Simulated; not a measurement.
**Response to strain in CsSnI3**

The reference is CsSnI3 in the cubic perovskite structure (space group Pm-3m, No. 221; a = 6.271 Å). Axes: x, y, z lie along the cube axes.

Strains are applied to the cell and any free atomic positions relax; under biaxial strain the out-of-plane vector relaxes too.

Levels (PAW, earlier PAW set): PBE (420 eV, no SOC); r2SCAN (500 eV, no spin-orbit coupling).

The base cell above is that of PBE; each level relaxes its own structures.

```csv
case,"shift of the gap caused by the change, PBE","shift of the gap caused by the change, r2SCAN"
"biaxial strain +1.25 %, plane normal [110], relaxed out of plane",+0.04 eV,+0.02 eV
isotropic strain +5.36 %,+0.55 eV,(withheld)
uniaxial strain ε_yy = +2.47 %,0.00 eV,(withheld)
```

Task: Complete the table.

Result: 
- isotropic strain +5.36 %, shift of the gap caused by the change, r2SCAN: +0.63 eV
- uniaxial strain ε_yy = +2.47 %, shift of the gap caused by the change, r2SCAN: 0.00 eV

The two levels differ by at most about 0.08 eV. They put the cases in the same order.

With I present, leaving out spin-orbit coupling can change the band edges. Stability against distortions was not tested. Many cubic perovskites are stable only at high temperature; tilts and polar distortions were not tested.
